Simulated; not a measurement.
Cell and atoms of molten silicon oxide (Si24O47): The frame is taken from the liquid, at a set temperature of 3200 K (mean kinetic temperature of the stretch 2902 K), run with the CHGNet potential and a short-range wall. O atoms were pushed apart under 1.9 Å during the dynamics, to hinder bonds among them. The volume is set by the preparation, not predicted. It is a model cell: composition and starting density were chosen by hand, and all elements were melted together. Formal charges leave 2 electrons over. The stretch lasted under a few ps.

```yaml
crystal:
  lattice:
    - [10.10334, 0.00000, 0.00000]
    - [0.00000, 10.10334, 0.00000]
    - [0.00000, 0.00000, 10.10334]
  atoms:
    - { symbol: Si, position: [0.94009, 0.92495, 0.15189] }
    - { symbol: Si, position: [0.73029, 0.80156, 0.36701] }
    - { symbol: Si, position: [0.87225, 0.34950, 0.62050] }
    - { symbol: Si, position: [0.89450, 0.52012, 0.16147] }
    - { symbol: Si, position: [0.26431, 0.66516, 0.54000] }
    - { symbol: Si, position: [0.27781, 0.27041, 0.51305] }
    - { symbol: Si, position: [0.19048, 0.97624, 0.45729] }
    - { symbol: Si, position: [0.56208, 0.10167, 0.17026] }
    - { symbol: Si, position: [0.10081, 0.14491, 0.69658] }
    - { symbol: Si, position: [0.16137, 0.49848, 0.05380] }
    - { symbol: Si, position: [0.02898, 0.88625, 0.84699] }
    - { symbol: Si, position: [0.31188, 0.00885, 0.02333] }
    - { symbol: Si, position: [0.00211, 0.42144, 0.42826] }
    - { symbol: Si, position: [0.63753, 0.37155, 0.08213] }
    - { symbol: Si, position: [0.88905, 0.82600, 0.60272] }
    - { symbol: Si, position: [0.56367, 0.92891, 0.96255] }
    - { symbol: Si, position: [0.16133, 0.77253, 0.10368] }
    - { symbol: Si, position: [0.31531, 0.51288, 0.76201] }
    - { symbol: Si, position: [0.65819, 0.94410, 0.65836] }
    - { symbol: Si, position: [0.48912, 0.57908, 0.34301] }
    - { symbol: Si, position: [0.62430, 0.45046, 0.80981] }
    - { symbol: Si, position: [0.66105, 0.64081, 0.04782] }
    - { symbol: Si, position: [0.12093, 0.15863, 0.19437] }
    - { symbol: Si, position: [0.47700, 0.05134, 0.47875] }
    - { symbol: O, position: [0.84793, 0.31555, 0.45777] }
    - { symbol: O, position: [0.22270, 0.44960, 0.89870] }
    - { symbol: O, position: [0.40801, 0.05989, 0.11953] }
    - { symbol: O, position: [0.32898, 0.03857, 0.52208] }
    - { symbol: O, position: [0.97431, 0.22467, 0.70762] }
    - { symbol: O, position: [0.58927, 0.34596, 0.92565] }
    - { symbol: O, position: [0.55433, 0.09589, 0.63400] }
    - { symbol: O, position: [0.06868, 0.04903, 0.54189] }
    - { symbol: O, position: [0.41423, 0.94981, 0.90553] }
    - { symbol: O, position: [0.96296, 0.07708, 0.19269] }
    - { symbol: O, position: [0.27347, 0.66660, 0.71395] }
    - { symbol: O, position: [0.03222, 0.77874, 0.21213] }
    - { symbol: O, position: [0.91176, 0.95433, 0.98658] }
    - { symbol: O, position: [0.62255, 0.23851, 0.14939] }
    - { symbol: O, position: [0.58809, 0.50828, 0.12183] }
    - { symbol: O, position: [0.97048, 0.47704, 0.58692] }
    - { symbol: O, position: [0.26191, 0.46269, 0.57689] }
    - { symbol: O, position: [0.39187, 0.66530, 0.43309] }
    - { symbol: O, position: [0.59926, 0.86100, 0.78793] }
    - { symbol: O, position: [0.24359, 0.65129, 0.08837] }
    - { symbol: O, position: [0.63422, 0.65253, 0.36172] }
    - { symbol: O, position: [0.99113, 0.52274, 0.03601] }
    - { symbol: O, position: [0.94036, 0.78205, 0.73748] }
    - { symbol: O, position: [0.00416, 0.50935, 0.29445] }
    - { symbol: O, position: [0.47696, 0.47310, 0.73615] }
    - { symbol: O, position: [0.62661, 0.78057, 0.01205] }
    - { symbol: O, position: [0.74323, 0.37577, 0.70568] }
    - { symbol: O, position: [0.44490, 0.44041, 0.31229] }
    - { symbol: O, position: [0.42786, 0.22391, 0.47128] }
    - { symbol: O, position: [0.55179, 0.07322, 0.33832] }
    - { symbol: O, position: [0.19761, 0.80291, 0.48457] }
    - { symbol: O, position: [0.83823, 0.97649, 0.66142] }
    - { symbol: O, position: [0.14020, 0.30644, 0.42582] }
    - { symbol: O, position: [0.13233, 0.01433, 0.78860] }
    - { symbol: O, position: [0.27711, 0.87339, 0.12043] }
    - { symbol: O, position: [0.79261, 0.65160, 0.13881] }
    - { symbol: O, position: [0.80819, 0.40071, 0.13916] }
    - { symbol: O, position: [0.69007, 0.56579, 0.89757] }
    - { symbol: O, position: [0.15380, 0.35536, 0.13715] }
    - { symbol: O, position: [0.63982, 0.01959, 0.05973] }
    - { symbol: O, position: [0.17735, 0.08809, 0.04290] }
    - { symbol: O, position: [0.17326, 0.02468, 0.31623] }
    - { symbol: O, position: [0.62829, 0.89631, 0.48241] }
    - { symbol: O, position: [0.79424, 0.90521, 0.23754] }
    - { symbol: O, position: [0.23131, 0.24479, 0.65261] }
    - { symbol: O, position: [0.09642, 0.78601, 0.95260] }
    - { symbol: O, position: [0.86336, 0.80556, 0.44686] }
```

These are PBE, scalar-relativistic without spin-orbit coupling (plane waves to 420 eV, PAW) values and carry that method's errors. Sampling: the zone centre alone; Fermi-Dirac width 0.1 eV; no spin polarisation.

**Question.** What static pressure (without the ions' kinetic part) does the frame have on this sampling and cutoff?

**Answer.** -2.22 GPa

**Question.** Give the forces on the atoms.

**Answer.** 
```tsv
atom	Fx	Fy	Fz
Si1	-2.46	-1.25	-0.33
Si2	-3.19	1.83	-2.39
Si3	0.95	-2.06	-0.47
Si4	2.19	3.11	0.20
Si5	1.39	-1.37	0.80
Si6	2.72	4.09	-4.28
Si7	-0.75	-1.72	3.95
Si8	-3.68	-2.40	4.09
Si9	2.60	-2.67	-4.26
Si10	-1.03	-2.03	-1.24
Si11	-2.00	1.23	3.15
Si12	-3.92	-4.88	-1.51
Si13	-0.37	-3.60	1.42
Si14	4.54	-0.24	-2.28
Si15	-1.76	3.55	-1.21
Si16	0.66	-5.44	-5.20
Si17	-4.47	3.93	0.17
Si18	-1.46	-1.53	-1.60
Si19	-0.67	2.86	-0.59
Si20	0.96	0.53	1.42
Si21	0.65	-1.45	-1.33
Si22	2.33	-5.18	-0.99
Si23	-0.92	-1.61	-0.87
Si24	4.15	5.56	1.70
O25	2.62	1.19	0.66
O26	1.84	1.97	-1.47
O27	7.18	5.34	5.89
O28	-3.73	-4.72	0.35
O29	-4.55	3.97	-0.15
O30	0.52	-1.31	1.44
O31	2.08	-4.72	-1.49
O32	1.46	-0.08	1.71
O33	-1.41	0.85	0.69
O34	2.59	2.70	0.76
O35	0.57	0.05	-1.21
O36	0.40	2.78	-2.50
O37	1.80	-1.94	-1.48
O38	-0.34	-0.05	1.94
O39	-2.49	5.67	0.26
O40	1.05	0.50	-1.00
O41	0.96	2.25	1.49
O42	-1.10	0.93	1.42
O43	1.58	2.18	-0.20
O44	1.80	-9.98	-0.06
O45	1.53	2.12	-0.52
O46	3.67	1.11	-0.72
O47	3.86	-1.37	3.93
O48	-1.85	0.38	0.37
O49	-0.21	0.79	0.95
O50	-3.42	4.45	0.08
O51	-2.30	1.51	1.79
O52	-0.44	-1.48	-0.52
O53	-1.72	2.28	-0.33
O54	0.54	-0.66	-3.94
O55	-0.90	1.01	0.35
O56	-3.46	-1.11	-1.26
O57	-1.49	0.94	-1.09
O58	-1.38	-1.62	1.30
O59	1.08	1.97	-0.79
O60	1.45	-0.36	0.82
O61	-4.75	-4.73	-1.10
O62	0.23	1.53	0.14
O63	0.66	-0.66	0.06
O64	1.62	0.53	-0.14
O65	-1.24	2.07	0.29
O66	0.17	2.18	-4.65
O67	0.13	-0.87	1.24
O68	-1.35	-2.07	1.51
O69	-2.91	-3.59	6.59
O70	0.41	0.50	-1.52
O71	2.79	-1.68	1.78
```
(forces in eV/Å)
